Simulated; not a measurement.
## Planar faults of Hf

In-plane lattice held at the perfect crystal's; energies per fault against the perfect crystal. Materials are held in the type named, stable or not.

Computed with PBE (plane waves to 420 eV, PAW). No spin–orbit coupling.

| fault | layers in the cell | energy (mJ/m²) | excess height (Å) |
|---|---|---|---|
| extrinsic fault in 3C | 10 | -140 | -0.07 |
| E fault in 2H | 11 | 430 | +0.12 |
| I1 fault in 2H | 12 | ___ | ___ |
| I2 fault in 2H | 14 | 305 | +0.08 |
| intrinsic fault in 3C | 8 | -210 | -0.07 |
| twin boundary in 3C | 12 | -75 | -0.04 |

Q: Fill in the missing entries.

A: 
- I1 fault in 2H, energy (mJ/m²): 175
- I1 fault in 2H, excess height (Å): +0.05
